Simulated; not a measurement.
Corundum Ga₂O₃ (metastable phase), relaxed (plane waves) with several semilocal functionals. Each gives its own volume and its own elastic constant C11:

```tsv
level	V0 (Å³/atom)	elastic constant C11 (GPa)	ln V0	ln C11
LDA	9.411	415.6	2.2419	6.0297
r²SCAN	9.639	412.0	2.2658	6.0210
PBE	10.059	352.2	2.3085	5.8642
```

Q: Fit a straight line to ln C11 against ln V0. What does it predict for PBEsol, whose volume is 9.707 Å³/atom?

A: With x = ln V0 and y = ln C11: means 2.27207 and 5.97163; Σ(Δx Δy) = -0.005975, Σ(Δx²) = 0.002277, so the slope is -2.62. At x = 2.2728 the line gives y = 5.97163 + (-2.62) × (2.2728 − 2.27207) = 5.9697, or 391.4 GPa. The run with PBEsol gives 384.3 GPa, -1.8 % from the line. The rows used scatter about it by up to 3.3 %, while the largest value lies 18 % above the smallest.

The program's density-functional and Hartree–Fock values are scalar-relativistic unless marked +SOC, with PAW data made under PBE.

The program is a quantum-chemistry and plane-wave code.
